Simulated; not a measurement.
**L1₀ (CuAu-type) CuAu: elastic constant C11 by level of theory**

C11 is taken along the a axis of the two-atom primitive tetragonal cell (a = 2.86 Å in PBE), which is turned by 45° about c from the four-atom face-centred cell. No measured value is used here.

```
level (code)     value (GPa)  cell (Å³/atom)
---------------  -----------  --------------
LDA             227           13.78
PBE             162           15.00
PBEsol          207           14.21
r²SCAN          174           14.53
```

Density-functional levels without +SOC have no spin–orbit coupling. Each level is taken at its own relaxed cell. Cutoffs differ between the levels. The program's density-functional and Hartree–Fock values are scalar-relativistic unless marked +SOC, with PAW data made under PBE.

The program is a first-principles code.
